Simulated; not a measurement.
**Mg under a change: biaxial strain −0.50 %, plane normal [001], relaxed out of plane**

The reference is Mg in the hcp (Mg type) structure (space group P6_3/mmc, No. 194; a = 3.175 Å, c = 5.163 Å; relaxed with 0.1 eV smearing). Axes: x lies along a and z along c of the hexagonal cell.

Now apply this change: compressive biaxial strain of 0.50 % in the plane normal to [001], as in epitaxy on a mismatched substrate; the out-of-plane cell vector and the atoms relax.

Level of theory: Kohn–Sham DFT with the PBEsol functional, run with PAW and 420 eV plane waves, no spin-orbit coupling. Settings: 21×21×11 k-points, 0.1 eV Fermi–Dirac smearing.

The volume per atom shrinks by 0.164 Å³ to 22.37 Å³ and the shortest interatomic distance decreases by 0.007 Å (3.166 Å → 3.159 Å). The pressure (mean of the normal stresses, compression positive) goes from zero to 0.3 GPa and the band gap stays zero. The out-of-plane strain comes out as +0.27 % and the mean in-plane stress (compression positive) comes out as +0.4 GPa.

Final structure (turned so that z lies along the plane normal):

```
CELL_PARAMETERS angstrom
      3.15925     0.00000     0.00000
      1.57962     2.73599     0.00000
      0.00000     0.00000     5.17686
ATOMIC_POSITIONS crystal
  Mg 0.66667 0.66667 0.25000
  Mg 0.33333 0.33333 0.75000
```

Whether these cells are dynamically stable was not tested.
